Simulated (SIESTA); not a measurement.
## Convergence study of the k-point mesh for La2O3 (P3m1, 5 atoms in the cell)

```
CELL_PARAMETERS angstrom
      1.97985    -3.42920     0.00000
      1.97985     3.42920     0.00000
      0.00000     0.00000     6.16065
ATOMIC_POSITIONS crystal
  La 0.33333 0.66667 0.25512
  La 0.66667 0.33333 0.75300
  O  0.00000 0.00000 0.00000
  O  0.33333 0.66667 0.64700
  O  0.66667 0.33333 0.35300
```

Computed with GGA PBE, numerical atomic orbitals DZP, PseudoDojo PBE standard norm-conserving potentials (rewritten from UPF to PSML) (SIESTA).

Base settings: XC.functional = GGA; XC.authors = PBE; potentials = PseudoDojo PBE standard; PAO.BasisSize = DZP; PAO.EnergyShift = 0.005 Ry; MeshCutoff = 300 Ry; kgrid.MonkhorstPack = 3 3 2; OccupationFunction = FD; ElectronicTemperature = 0.05 eV; MaxSCFIterations = 150.

Only quantities that move along the ladder and can be compared are tabulated.

Core times come from one kind of shared machine, to one figure; runs under 30 s give none.

The starting cell has typed, rounded lattice constants, without a prior relaxation at this level. Its lattice was rescaled by up to half a per cent. One atom was moved a little off its site on purpose. Values carry the incompleteness of an atom-centred basis. In the base run, with a pressure of about 5 GPa the cell is away from its equilibrium volume at this level.

| kgrid.MonkhorstPack | free energy less the last step's (meV/atom) | pressure (GPa) | largest difference of a force vector from the last step's (eV/Å) | gap on the mesh (eV) | core time / last (rough) |
|---|---|---|---|---|---|
| 2 2 1 | 169.31 | 7.06 | 0.675 | 3.942 | 0.2 |
| 2 2 2 | 59.32 | 5.95 | 0.137 | 3.943 | – |
| 3 3 2 | -0.78 | 4.82 | 0.035 | 3.574 | 0.10 |
| 4 4 2 | 1.77 | 4.83 | 0.015 | 3.878 | 0.1 |
| 4 4 3 | 1.39 | 4.83 | 0.002 | 3.888 | 0.1 |
| 5 5 3 | 0.17 | 4.88 | 0.000 | 3.774 | 0.2 |
| 6 6 4 | 0.09 | 4.87 | 0.000 | 3.555 | 0.2 |
| 8 8 4 | 0.01 | 4.87 | 0.000 | 3.648 | 0.2 |
| 9 9 5 | 0.00 | 4.87 | 0.000 | 3.570 | 0.3 |
| 11 11 6 | 0.00 | 4.87 | 0.000 | 3.617 | 0.3 |
| 14 14 8 | 0.00 | 4.87 | 0.000 | 3.588 | 0.3 |
| 15 15 9 | 0.00 | 4.87 | 0.000 | 3.564 | 0.4 |
| 19 19 11 | 0.00 | 4.87 | 0.000 | 3.582 | 1 |

Coarsest kgrid.MonkhorstPack that holds the free energy within 0.5 meV/atom of the last step, with all finer ones: 5 5 3, at about 0.2 of the last step's time; the step before is off by 1.4 meV/atom.

Coarsest kgrid.MonkhorstPack that holds the pressure within 0.5 GPa of the last step, with all finer ones: 3 3 2, at about 0.10 of the last step's time; the step before is off by 1.1 GPa.

The gap on the mesh jumps up and down from mesh to mesh; it is no smooth measure of convergence.
